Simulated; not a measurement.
**Input and output of a self-consistent single point for the (100) slab of YN (cut from a parent of space group no. 225; 8 atoms in the cell) (unnamed code)**

Method: PBE, PAW files (plane waves; the unnamed code).

Input:

Unnamed-code input:
```yaml
crystal:
  lattice:
    - [3.433428, 0.000000, 0.000000]
    - [-3.433428, 3.433428, 0.000000]
    - [0.000000, 0.000000, 21.283392]
  atoms:
    - { symbol: N, position_ang: [0.000000, 0.000000, 7.000001] }
    - { symbol: N, position_ang: [-1.716714, 1.716714, 9.427798] }
    - { symbol: N, position_ang: [0.000000, 0.000000, 11.855594] }
    - { symbol: N, position_ang: [-1.716714, 1.716714, 14.283391] }
    - { symbol: Y, position_ang: [0.000000, 0.000000, 9.427798] }
    - { symbol: Y, position_ang: [-1.716714, 1.716714, 7.000001] }
    - { symbol: Y, position_ang: [0.000000, 0.000000, 14.283391] }
    - { symbol: Y, position_ang: [-1.716714, 1.716714, 11.855594] }
basis:
  ecutwfc: 420.0
kpoints:
  mp_grid: { grid: [9, 9, 1] }
hamiltonian:
  xc: pbe
  pseudopotentials: { paw: { folder: ./paw }, kind: paw }
scf:
  occupations: { method: fermi_dirac, width: 0.01 }
output:
  forces: true
  eigenvalues: true
  stress: true
```

Output, abridged:

```
WARN dft: RAYON_NUM_THREADS=1 ignored (pool sized by the plan → 1); use --threads N
Pseudopotentials: kind: paw
Pseudopotential: N, paw, valence charge 5
Pseudopotential: Y, paw, valence charge 11
Crystal: 8 atoms, lattice volume = 250.898 Å³
Basis set: ecut = 420 eV, 4891 PW (Γ), exchange–correlation on 48×72×288 points (8 copies of the dense FFT grid, shifted against one another)
Bands: 40, of which v1, the nominal top of the filled ones, is band 32 counted from 1 (31 counted from 0)
Symmetry: 16 space group operations
Space group: P4/nmm (ITA 129), of the structure as read, at distance tolerance 6.3e-5 Å
k-points: 15 of 81
Initial density: superposition of atomic densities (neutral atoms: chi_scale 0, normalization atom)
Initial wavefunctions: pseudopotential atomic-orbital guess
Eigensolver: davidson
Functional: x = pbe(κ = 0.804, μ = 0.2195149727645171), c = pbe(β = 0.06672455060314922)
SCF iter   1: F=—  HF=-16955.359320 eV  |F-HF|=—  |Δ(HF+E_count)|=         —  Δρ=1.10e-1  dr2=4.87e1  ethr=3.10e-3  ⟨swp⟩=8.3  Hψ=3017  notcnv=0
all-band conjugate gradients solve this SCF's bands
preconditioner: auto → Resta (q_TF=auto, 2.173 Å⁻¹)
SCF iter   2: F=—  HF=-16945.637110 eV  |F-HF|=—  |Δ(HF+E_count)|=    9.72e0  Δρ=7.67e-2  dr2=1.29e1  ethr=3.10e-3  ⟨swp⟩=4.9  Hψ=1641  notcnv=0  defer=38
SCF iter   3: F=—  HF=-16943.202108 eV  |F-HF|=—  |Δ(HF+E_count)|=    2.44e0  Δρ=1.84e-2  dr2=1.20e0  ethr=3.10e-3  ⟨swp⟩=3.5  Hψ=1077  notcnv=0  defer=40
SCF iter   4: F=—  HF=-16943.186937 eV  |F-HF|=—  |Δ(HF+E_count)|=   1.52e-2  Δρ=1.92e-2  dr2=1.67e0  ethr=1.88e-3  ⟨swp⟩=4.4  Hψ=1008  notcnv=0  defer=40
SCF iter   5: F=—  HF=-16942.971668 eV  |F-HF|=—  |Δ(HF+E_count)|=   2.15e-1  Δρ=5.44e-3  dr2=2.20e-1  ethr=1.88e-3  ⟨swp⟩=3.8  Hψ=1013  notcnv=0  defer=40
SCF iter   6: F=—  HF=-16942.944930 eV  |F-HF|=—  |Δ(HF+E_count)|=   2.67e-2  Δρ=2.63e-3  dr2=6.60e-2  ethr=3.43e-4  ⟨swp⟩=4.7  Hψ=1061  notcnv=0  defer=39
SCF iter   7: F=—  HF=-16942.934747 eV  |F-HF|=—  |Δ(HF+E_count)|=   1.02e-2  Δρ=9.88e-4  dr2=7.73e-3  ethr=1.03e-4  ⟨swp⟩=4.1  Hψ=850  notcnv=0  defer=37
SCF iter   8: F=—  HF=-16942.934141 eV  |F-HF|=—  |Δ(HF+E_count)|=   6.05e-4  Δρ=1.86e-4  dr2=1.09e-4  ethr=1.21e-5  ⟨swp⟩=5.1  Hψ=1027  notcnv=0  defer=37
SCF iter   9: F=—  HF=-16942.934180 eV  |F-HF|=—  |Δ(HF+E_count)|=   3.90e-5  Δρ=3.85e-5  dr2=3.80e-6  ethr=1.71e-7  ⟨swp⟩=2.3  Hψ=988  notcnv=0  defer=37
SCF iter  10: F=—  HF=-16942.934388 eV  |F-HF|=—  |Δ(HF+E_count)|=   2.08e-4  Δρ=9.66e-6  dr2=2.88e-7  ethr=5.93e-9  ⟨swp⟩=2.1  Hψ=1016  notcnv=0  defer=37
SCF iter  11: F=-16942.934389 eV  HF=-16942.934389 eV  |F-HF|=1.28e-9  |Δ(HF+E_count)|=   2.18e-7  Δρ=1.81e-6  dr2=9.11e-9  ethr=1.56e-10  ⟨swp⟩=24.3  Hψ=3961  notcnv=0
SCF 1 converged in 11 iterations: F = -16942.934389 eV  dr2 = 9.11e-9
SCF converged after 11 iterations
Free energy (F): -16942.934389 eV
Harris-Foulkes:  -16942.934389 eV  (|F-HF|=1.28e-9)
Internal energy: -16942.934388 eV  (E = F + TS)
E sigma→0 (E₀):  -16942.934388 eV
Entropy (-TS):   -0.000000 eV (-0.000 meV/atom)
Fermi energy:    4.090009 eV
--- Per-component energies (eV) ---
  E_band       = -720.624715
  E_kinetic    = 1780.485901
  E_local      = -36423.016058  (includes V_loc(G=0)·N_el)
  E_nonlocal   = 242.354138
  E_hartree    = 17520.642260
  E_xc         = -960.008286
  E_vxc        = -1133.286446  (∫ρ·V_xc dr)
  E_paw        = -11771.041287  (= ΣΔE_a)
  E_vpaw       = -228.441709  (= ΣTr[D̂ρ^β])
  E_aug_tail   = 0.003388  (compensation charges beyond the density's cutoff)
  E_ewald      = 12667.645556
  E_smearing   = -0.000000  (= −TS)
  E_closure    = -0.000000  (closes the sum)
  Σ components = -16942.934389   (vs F -16942.934389, Δ=0.00e0)
--- Forces (eV/Å), atoms counted from 1 ---
  atom   1  N      0.00000000     0.00000000     0.42282343
  atom   2  N      0.00000000     0.00000000    -0.34984557
  atom   3  N      0.00000000     0.00000000     0.34984557
  atom   4  N      0.00000000     0.00000000    -0.42282343
  atom   5  Y      0.00000000    -0.00000000    -0.26229436
  atom   6  Y      0.00000000     0.00000000    -0.11864552
  atom   7  Y      0.00000000     0.00000000     0.11864552
  atom   8  Y      0.00000000     0.00000000     0.26229436
  max |Σ_I F_I| component: 1.11e-16 eV/Å
--- Stress (GPa, compression-positive) ---
       -0.594285       0.000000       0.000000
        0.000000      -0.594285       0.000000
        0.000000       0.000000      -0.465599
  P = ⅓ Tr σ = -0.5514 GPa (-5.514 kbar)
  The stress holds the Pulay correction. Without it, at fixed plane waves, as pw.x and ABINIT print it: P = -0.6259 GPa
--- Band table (eV; the first three rows and the last of 15) ---
  k-point 0: bands = ["-37.2650", "-37.2643", "-36.8508", "-36.7644", "-17.6420", "-17.6145", "-17.1628", "-17.0531", "-17.0531", "-17.0423", "-17.0423", "-16.7711", "-16.7711", "-16.7339", "-16.6063", "-16.6063", "-8.9058", "-8.6200", "-8.2767", [...]
  k-point 1: bands = ["-37.2596", "-37.2590", "-36.8435", "-36.7621", "-17.6276", "-17.6192", "-17.2548", "-17.1420", "-17.0436", "-17.0406", "-17.0313", "-16.8874", "-16.7594", "-16.6810", "-16.6717", "-16.6033", "-8.7645", "-8.5023", "-8.1510", [...]
  k-point 2: bands = ["-37.2459", "-37.2455", "-36.8241", "-36.7574", "-17.6460", "-17.5989", "-17.4518", "-17.3505", "-17.1163", "-17.0509", "-17.0087", "-17.0033", "-16.7751", "-16.7278", "-16.6686", "-16.5975", "-8.4063", "-8.2046", "-7.8289", [...]
  k-point 14: bands = ["-37.1813", "-37.1813", "-36.7283", "-36.7256", "-17.5390", "-17.5233", "-17.5103", "-17.4848", "-17.4436", "-17.4398", "-17.2352", "-17.2172", "-17.0042", "-16.9766", "-16.9059", "-16.8870", "-8.5178", "-8.5101", "-7.9897", [...]
```

The run converged in 11 iterations.

The starting cell has typed, rounded lattice constants, without a prior relaxation at this level. The slab is cut from that crystal, and its faces are unrelaxed. Its lattice was rescaled by up to half a per cent. Spin polarisation is off, though cut faces can carry moments; a gap of a slab can lie between surface states.
